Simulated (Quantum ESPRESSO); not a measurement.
Worked example: self-consistent single point of RbCl (Fm-3m, 2 atoms in the cell) in Quantum ESPRESSO.

Method: PBEsol, GBRV 1.5 ultrasoft (PBESOL) pseudopotentials (plane waves; Quantum ESPRESSO).

```xyz
2
Lattice="0.0000 3.2276 3.2276 3.2276 0.0000 3.2276 3.2276 3.2276 0.0000" Properties=species:S:1:pos:R:3 pbc="T T T"
Rb     0.0000     0.0000     0.0000
Cl     3.2276     3.2276     3.2276
```

Reference input (self-consistent single point, DFT, PBE, plane waves, GBRV 1.5 ultrasoft (PBE) pseudopotentials): ecutwfc = 40 Ry; ecutrho = 200 Ry; occupations = smearing; smearing = fermi-dirac; degauss = 0.000734986 Ry; potentials = {Rb: rb_pbe_v1.uspp.F.UPF, Cl: cl_pbe_v1.4.uspp.F.UPF}; K_POINTS = automatic 9 9 9 0 0 0; conv_thr = 1e-08 Ry; mixing_beta = 0.3. This run's input differs from it in these lines:

```diff
@@ -23,4 +23,4 @@
 ATOMIC_SPECIES
-Rb    85.4678  rb_pbe_v1.uspp.F.UPF
-Cl    35.4500  cl_pbe_v1.4.uspp.F.UPF
+Rb    85.4678  rb_pbesol_v1.uspp.F.UPF
+Cl    35.4500  cl_pbesol_v1.4.uspp.F.UPF
 ATOMIC_POSITIONS crystal
```

Output, abridged:

```
     Self-consistent Calculation

     iteration #  1     ecut=    40.00 Ry     beta= 0.30

---- Real-time Memory Report at c_bands before calling an iterative solver
           112 MiB given to the printing process from OS
            33 MiB allocation reported by mallinfo(arena+hblkhd)
------------------

     Threshold (ethr) on eigenvalues was too large:
     Diagonalizing with lowered threshold

---- Real-time Memory Report at c_bands before calling an iterative solver
           126 MiB given to the printing process from OS
            38 MiB allocation reported by mallinfo(arena+hblkhd)
------------------

   [... lines left out ...]
           133 MiB given to the printing process from OS
            45 MiB allocation reported by mallinfo(arena+hblkhd)
------------------

     negative rho (up, down):  8.337E-02 0.000E+00

     total energy              =     -86.60928745 Ry
     estimated scf accuracy    <       0.00000042 Ry

     iteration #  8     ecut=    40.00 Ry     beta= 0.30

---- Real-time Memory Report at c_bands before calling an iterative solver
           133 MiB given to the printing process from OS
            45 MiB allocation reported by mallinfo(arena+hblkhd)
------------------

     negative rho (up, down):  8.337E-02 0.000E+00
     End of self-consistent calculation

     the Fermi energy is     3.4856 ev

!    total energy              =     -86.60928760 Ry
     estimated scf accuracy    <          8.3E-09 Ry
     smearing contrib. (-TS)   =       0.00000000 Ry
     internal energy E=F+TS    =     -86.60928760 Ry

     convergence has been achieved in   8 iterations

     negative rho (up, down):  8.337E-02 0.000E+00

     Forces acting on atoms (cartesian axes, Ry/au):

     atom    1 type  1   force =     0.00000000    0.00000000   -0.00000000
     atom    2 type  2   force =    -0.00000000   -0.00000000    0.00000000

     Total force =     0.000000     Total SCF correction =     0.000000

     negative rho (up, down):  8.337E-02 0.000E+00
          total   stress  (Ry/bohr**3)                   (kbar)     P=        7.18
   0.00004884   0.00000000   0.00000000            7.18        0.00        0.00
   0.00000000   0.00004884   0.00000000            0.00        7.18        0.00
   0.00000000   0.00000000   0.00004884            0.00        0.00        7.18

   JOB DONE.
```

The run converged in 8 iterations. Against the reference run the pressure goes from 2.06 to 0.72 GPa and the gap on the mesh goes from 5.194 to 5.021 eV.

The starting cell comes from a database of computed structures (which also holds hypothetical and non-ambient phases and stackings), without a prior relaxation at this level. Its lattice was rescaled by a random factor within 2.5 % of one.
